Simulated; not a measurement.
PtS2: response to strain and stress

Base system: PtS₂ in the CdI2 type structure (space group P-3m1, No. 164; layered; relaxed with 0.1 eV smearing). At this level the layers are pulled much closer together than in real PtS₂, a semiconductor, and the cell has no gap; the energies below are those of this collapsed structure.

```
CELL_PARAMETERS angstrom
      3.55956     0.00000     0.00000
     -1.77978     3.08267     0.00000
      0.00000     0.00000     4.38221
ATOMIC_POSITIONS crystal
  Pt 0.00000 0.00000 0.00000
  S  0.66667 0.33333 0.27138
  S  0.33333 0.66667 0.72862
```

Cartesian axes are those of the cell as printed.

Strains are applied to the cell and any free atomic positions relax; under stress the whole cell relaxes.

Calculations: plane-wave PAW DFT at the PBEsol-D3(BJ) level (unnamed code 420 eV), no spin-orbit coupling, earlier PAW set.

Candidates:
(a) uniaxial stress, 0.5 GPa tension along z
(b) isotropic strain +2.88 %
(c) isotropic strain +0.60 %

Notes on the quantities. energy relative to the base: free energy F.

Order them by energy relative to the base, highest first.

(b) isotropic strain +2.88 % (+36 meV/atom), (c) isotropic strain +0.60 % (+1.7 meV/atom), (a) uniaxial stress, 0.5 GPa tension along z (+0.2 meV/atom)

Stability under load was not tested beyond the relaxation. All final runs are without spin polarisation.
